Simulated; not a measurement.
Starting geometry of a relaxation of a model of amorphous In₂₄O₃₈Hf, as a machine-learned potential (CHGNet) left it. It is a model cell: composition and starting density were chosen by hand, and all elements were melted together.

```
CELL_PARAMETERS angstrom
      9.61548     0.00000     0.00000
      0.00000     9.61548     0.00000
      0.00000     0.00000     9.61548
ATOMIC_POSITIONS crystal
  In 0.50731 0.82873 0.99878
  In 0.00963 0.93739 0.56817
  In 0.22465 0.65178 0.09091
  In 0.61589 0.11703 0.20349
  In 0.31381 0.84796 0.69119
  In 0.31633 0.96874 0.27706
  In 0.85518 0.80637 0.18118
  In 0.54761 0.56065 0.67655
  In 0.50136 0.15991 0.85746
  In 0.83505 0.65914 0.51428
  In 0.60887 0.50611 0.04375
  In 0.28075 0.42597 0.82722
  In 0.95520 0.10627 0.28261
  In 0.82588 0.94718 0.84480
  In 0.16739 0.02936 0.95395
  In 0.64418 0.38367 0.40598
  In 0.64353 0.99231 0.53659
  In 0.26653 0.14593 0.55384
  In 0.96799 0.49012 0.24814
  In 0.24372 0.51218 0.48117
  In 0.95372 0.32942 0.59693
  In 0.93142 0.60752 0.86567
  In 0.33083 0.31652 0.16698
  In 0.54377 0.71587 0.34405
  O  0.19521 0.34369 0.62778
  O  0.61126 0.96508 0.85936
  O  0.03609 0.15681 0.47993
  O  0.83022 0.49309 0.03653
  O  0.96834 0.28949 0.16389
  O  0.87762 0.86023 0.40390
  O  0.96534 0.10895 0.91156
  O  0.01158 0.50959 0.47800
  O  0.31997 0.62800 0.66570
  O  0.93234 0.38448 0.80151
  O  0.67127 0.24733 0.97059
  O  0.12682 0.00852 0.17035
  O  0.13366 0.55443 0.91907
  O  0.16236 0.00893 0.72620
  O  0.62529 0.75211 0.55287
  O  0.03729 0.68786 0.20203
  O  0.20787 0.47092 0.26558
  O  0.22562 0.91157 0.48436
  O  0.76263 0.55895 0.32446
  O  0.45045 0.03635 0.08678
  O  0.82207 0.03996 0.64817
  O  0.36982 0.76360 0.20681
  O  0.72862 0.17853 0.39405
  O  0.90763 0.79734 0.96880
  O  0.73928 0.45548 0.59529
  O  0.80471 0.02232 0.14647
  O  0.59331 0.64813 0.87199
  O  0.29486 0.83407 0.91999
  O  0.64321 0.72471 0.14428
  O  0.33457 0.18283 0.34595
  O  0.44712 0.04794 0.65095
  O  0.55472 0.34123 0.20622
  O  0.93142 0.75192 0.68964
  O  0.53946 0.94665 0.35212
  O  0.46912 0.52278 0.44425
  O  0.29000 0.22424 0.95284
  O  0.47471 0.35875 0.75269
  O  0.38540 0.49396 0.03109
  Hf 0.87152 0.28266 0.97392
```

All values below come from PBE, scalar-relativistic without spin-orbit coupling (plane waves to 420 eV, PAW). Sampling: the zone centre alone; Fermi-Dirac width 0.02 eV; no spin polarisation. The cell may change its shape at fixed volume.

Neighbours within In-In 3.12 Å, In-O 2.62 Å, In-Hf 3.23 Å, O-O 1.58 Å, O-Hf 2.65 Å, Hf-Hf 3.34 Å count as bonded. Two cations that share two anions don't count as bonded, nor two that share one unless they lie closer than In-In 3.04 Å, In-Hf 3.15 Å, Hf-Hf 3.25 Å.

What does the relaxation do?

The energy falls by 12 meV/atom in 16 steps, and the largest force component goes from 0.33 to 0.027 eV/Å. The run converged. Stress components of up to 0.7 GPa stay. Mean coordination at one set of cut-offs (metal atoms count anions alone where O, N, F or Cl are present): In 5.46 to 5.46, O 3.58 to 3.58, Hf 5.00 to 5.00.

Which 12 atoms move most, and how (Å, apart from the cell's own change and a common shift)?


| atom | dx | dy | dz |
|---|---|---|---|
| In14 | -0.13 | 0.36 | 0.38 |
| O29 | -0.41 | 0.00 | 0.14 |
| O57 | 0.29 | -0.15 | -0.23 |
| In7 | -0.05 | -0.32 | -0.14 |
| O48 | 0.22 | 0.22 | -0.10 |
| O28 | 0.00 | 0.29 | -0.12 |
| In22 | 0.22 | 0.19 | -0.09 |
| O35 | 0.03 | 0.18 | -0.23 |
| O31 | 0.03 | 0.27 | 0.10 |
| In19 | 0.23 | -0.11 | 0.12 |
| Hf63 | -0.05 | 0.27 | -0.01 |
| O43 | 0.23 | 0.12 | -0.09 |
